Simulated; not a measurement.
A computed series for MgSe: response to strain

The parent structure is MgSe in the rock salt structure (space group Fm-3m, No. 225; a = 5.4724 Å). Axes: x, y, z lie along the cube axes.

Strains are applied to the cell and any free atomic positions relax; under biaxial strain the out-of-plane vector relaxes too.

Calculations: r2SCAN, PAW, 500 eV (no SOC).

Candidates:
(a) biaxial strain −1.00 %, plane normal [001], relaxed out of plane
(b) biaxial strain −0.50 %, plane normal [001], relaxed out of plane
(c) biaxial strain −1.50 %, plane normal [001], relaxed out of plane
(d) biaxial strain −3.00 %, plane normal [001], relaxed out of plane

Order them by out-of-plane strain, highest first.

(d) biaxial strain −3.00 %, plane normal [001], relaxed out of plane (+1.88 %), (c) biaxial strain −1.50 %, plane normal [001], relaxed out of plane (+0.91 %), (a) biaxial strain −1.00 %, plane normal [001], relaxed out of plane (+0.60 %), (b) biaxial strain −0.50 %, plane normal [001], relaxed out of plane (+0.28 %)

Stability against distortions was not tested.
